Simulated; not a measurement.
Starting structure for CH3 on the 1x1 (0001) surface of hcp Zr, one in a 2x2 cell, started at the site 'hollow Zr-Zr-Zr over Zr at depth 2.4 Å'.

```yaml
crystal:
  lattice:
    - [6.46498, 0.00000, 0.00000]
    - [-3.23249, 5.59884, 0.00000]
    - [0.00000, 0.00000, 27.00000]
  atoms:
    - { symbol: Zr, position: [0.33333, 0.16667, 0.36018] }
    - { symbol: Zr, position: [0.33333, 0.66667, 0.36018] }
    - { symbol: Zr, position: [0.83333, 0.16667, 0.36018] }
    - { symbol: Zr, position: [0.83333, 0.66667, 0.36018] }
    - { symbol: Zr, position: [0.16667, 0.33333, 0.45026] }
    - { symbol: Zr, position: [0.16667, 0.83333, 0.45026] }
    - { symbol: Zr, position: [0.66667, 0.33333, 0.45026] }
    - { symbol: Zr, position: [0.66667, 0.83333, 0.45026] }
    - { symbol: Zr, position: [0.33333, 0.16667, 0.54974] }
    - { symbol: Zr, position: [0.33333, 0.66667, 0.54974] }
    - { symbol: Zr, position: [0.83333, 0.16667, 0.54974] }
    - { symbol: Zr, position: [0.83333, 0.66667, 0.54974] }
    - { symbol: Zr, position: [0.16667, 0.33333, 0.63982] }
    - { symbol: Zr, position: [0.16667, 0.83333, 0.63982] }
    - { symbol: Zr, position: [0.66667, 0.33333, 0.63982] }
    - { symbol: Zr, position: [0.66667, 0.83333, 0.63982] }
    - { symbol: C, position: [0.33333, 0.16667, 0.70426] }
    - { symbol: H, position: [0.49265, 0.16667, 0.71797] }
    - { symbol: H, position: [0.33333, 0.32599, 0.71797] }
    - { symbol: H, position: [0.17401, 0.00735, 0.71797] }
```

Computed with PBE (plane waves to 420 eV, PAW).

Model: 20-atom slab, 7.6 Å thick at the start under the adsorbate (thin: gaps and levels are the slab's own), 5x5x1 mesh, Fermi-Dirac 0.1 eV, dipole correction, 8 atoms held, the rest relaxed; symmetry of the start imposed; no spin, no spin-orbit, no U, no dispersion correction. Held atoms (counted from 1): 1, 2, 3, 4, 5, 6, 7, 8.

Q: Which atoms move most when this structure relaxes, how far, and what energy is gained?

A: the energy falls by 0.33 eV. At the end it is bonded to 3 Zr. In PBE it is, or lies within 0.03 eV of, the lowest of the starts that converged. Moves over a fifth of the largest (Å, atoms counted from 1):

```
atom     Δx     Δy     Δz
----  -----  -----  -----
H18   -0.14   0.48   0.28
H19   -0.34  -0.36   0.28
H20    0.49  -0.12   0.28
C17    0.00   0.00   0.17
Zr16   0.00   0.00  -0.16
Zr13   0.04  -0.02   0.13
Zr14  -0.01   0.04   0.13
Zr15  -0.03  -0.02   0.13
```

Path of the relaxation:

| step | E − E_final (eV) | largest force component (eV/Å) |
|---|---|---|
| 1 | 0.331 | 1.168 |
| 2 | 0.162 | 0.398 |
| 3 | 0.055 | 0.358 |
| 4 | 0.040 | 0.333 |
| 5 | 0.000 | 0.023 |
| 6 | 0.000 | 0.025 |
